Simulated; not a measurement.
A structure of blue-P on blue-P (facing P atop P, which symmetry holds and which is mostly a maximum against sliding; blue-P a predicted or substrate-bound sheet, here free) off equilibrium:

```xyz
4
Lattice="3.2539 0.0000 0.0000 -1.6269 2.8179 0.0000 0.0000 0.0000 23.8300" Properties=species:S:1:pos:R:3 pbc="T T T"
P      0.0000     1.8786     9.0000
P      1.6269     0.9393    10.2400
P      1.6269     0.9393    13.5900
P      0.0000     0.0000    14.8300
```

Calculation: PBE (plane waves to 420 eV, PAW). No spin–orbit coupling. Its k-point mesh 12×12×1, Fermi–Dirac width 0.01 eV. A dipole correction is on.

What forces act on the atoms (eV/Å, in the order given)?


| atom | Fx | Fy | Fz |
|---|---|---|---|
| P1 | 0.000 | 0.000 | -0.225 |
| P2 | 0.000 | 0.000 | -0.196 |
| P3 | 0.000 | 0.000 | 0.196 |
| P4 | 0.000 | 0.000 | 0.225 |
